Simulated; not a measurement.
The reference is Cd in the hcp (Mg type) structure (space group P6_3/mmc, No. 194; a = 3.0294 Å, c = 5.7589 Å; relaxed with 0.1 eV smearing). Axes: x lies along a and z along c of the hexagonal cell.

Computed with PBE (plane waves to 420 eV, PAW, no spin-orbit coupling).

It is then changed as follows: a pure shear with ε_xz = ε_zx = 0.0171, atoms relaxed at fixed cell.

Predict the stress tensor and what it implies for the stiffness.

Stress of the strained cell less that of the base (GPa, compression positive):
```
    0.2     0.0    -0.3
    0.0     0.0     0.0
   -0.3     0.0     0.0
```

Then −Δσ/γ with γ = 2ε = 0.0342 gives secant stiffness values (nonlinear terms included at this strain): C55 ≈ 9.3 GPa.

Whether these cells are dynamically stable was not tested.

The program is a code for electronic structure.
